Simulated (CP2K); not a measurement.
Worked example: self-consistent single point of a (111) slab of WC (cut from a parent of space group no. 187; 8 atoms in the cell) in CP2K.

Method: PBE, GPW, DZVP-MOLOPT-SR-GTH basis, GTH-PBE potentials (GTH_POTENTIALS) (CP2K 2026.2).

The change in words: lattice scaled in the plane by 0.98. Reference geometry:
```
CELL_PARAMETERS angstrom
      4.06927     0.00000     0.00000
      0.93552     3.96028     0.00000
      0.00000     0.00000    14.54020
ATOMIC_POSITIONS crystal
  W  0.41605 0.41605 0.38848
  W  0.81170 0.81170 0.47770
  W  0.20734 0.20734 0.56691
  W  0.60298 0.60298 0.65613
  C  0.88490 0.55157 0.34387
  C  0.28054 0.94721 0.43309
  C  0.67618 0.34285 0.52230
  C  0.07182 0.73849 0.61152
```

Reference input (self-consistent single point, DFT PBE, GPW, DZVP-MOLOPT-SR-GTH basis, GTH-PBE potentials (GTH_POTENTIALS)): CUTOFF = 500 Ry; REL_CUTOFF = 50 Ry; SMEAR/METHOD = FERMI_DIRAC; ELECTRONIC_TEMPERATURE = 580.23 K; KPOINTS/SCHEME = MONKHORST-PACK 5 5 1; XC_FUNCTIONAL = PBE; W/BASIS_SET = DZVP-MOLOPT-SR-GTH-q14; W/POTENTIAL = GTH-PBE-q14; C/BASIS_SET = DZVP-MOLOPT-SR-GTH-q4; C/POTENTIAL = GTH-PBE-q4; METHOD = GPW; EPS_DEFAULT = 1e-10. This run's input differs from it in these lines:

```diff
@@ -62,4 +62,4 @@
     &CELL
-      A 4.06927200 0.00000000 0.00000000
-      B 0.93552000 3.96027600 0.00000000
+      A 3.98788700 0.00000000 0.00000000
+      B 0.91681000 3.88107000 0.00000000
       C 0.00000000 0.00000000 14.54020000
```

Output (repeated stretches shortened):

```
 SCF WAVEFUNCTION OPTIMIZATION

  Step     Update method      Time    Convergence         Total energy    Change
     1 NoMix/Diag. 0.20E+00      -     2.13927534      -296.9727629696 -2.97E+02
     2 Broy./Diag. 0.20E+00      -     0.30525936      -296.7416946345  2.31E-01
     3 Broy./Diag. 0.20E+00      -     0.12032609      -295.9873062224  7.54E-01
     4 Broy./Diag. 0.20E+00      -     0.08504807      -295.8233304301  1.64E-01
     5 Broy./Diag. 0.20E+00      -     0.05055274      -295.5141184794  3.09E-01
     6 Broy./Diag. 0.20E+00      -     0.03718508      -295.4550960088  5.90E-02
   [... 19 lines left out ...]
    26 Broy./Diag. 0.20E+00      -     0.00000030      -295.4964259385  2.51E-06
    27 Broy./Diag. 0.20E+00      -     0.00000011      -295.4964236722  2.27E-06
    28 Broy./Diag. 0.20E+00      -     0.00000018      -295.4964235669  1.05E-07
    29 Broy./Diag. 0.20E+00      -     0.00000007      -295.4964242399 -6.73E-07
  *** SCF run converged in    29 steps ***

  Overlap energy of the core charge distribution:               0.00000003414852
  Self energy of the core charge distribution:               -462.89987754172842
  Core Hamiltonian energy:                                    104.49782059401322
  Hartree energy:                                             100.48392312588658
  Exchange-correlation energy:                                -37.57647273259010
  Electronic entropic energy:                                  -0.00181771965821
  Fermi energy:                                                 0.11147139705378

  Total energy:                                              -295.49642423985847
  Total energy (extrapolated to T->0):                       -295.49551538002936

   [... lines left out ...]

 STRESS| Analytical stress tensor [bar]
 STRESS|                        x                   y                   z
 STRESS|      x       -5.31382246663E+04  -1.55541185581E+04   1.01367516374E+04
 STRESS|      y       -1.55541185581E+04  -3.51911272802E+04   4.37492262478E+03
 STRESS|      z        1.01367516374E+04   4.37492262478E+03  -4.26081785637E+04
 STRESS| 1/3 Trace                                            -4.36458435034E+04
```

The run converged in 29 iterations. Against the reference run the free energy falls by 53.0 meV/atom and the largest force goes from 3.047 to 2.452 eV/Å.

The starting cell comes from a database of computed structures (which also holds hypothetical and non-ambient phases and stackings), without a prior relaxation at this level. The slab is cut from that crystal, and its faces are unrelaxed. Its lattice was rescaled in the plane by a random factor within 2.5 % of one. For this run, on top of that: lattice scaled in the plane by 0.98. Spin polarisation is off. The two faces of this cut differ, and no dipole correction was used. Values carry the incompleteness of an atom-centred basis. Forces in this geometry exceed 1 eV/Å.

Cost on one core of a shared machine: roughly 80 s.
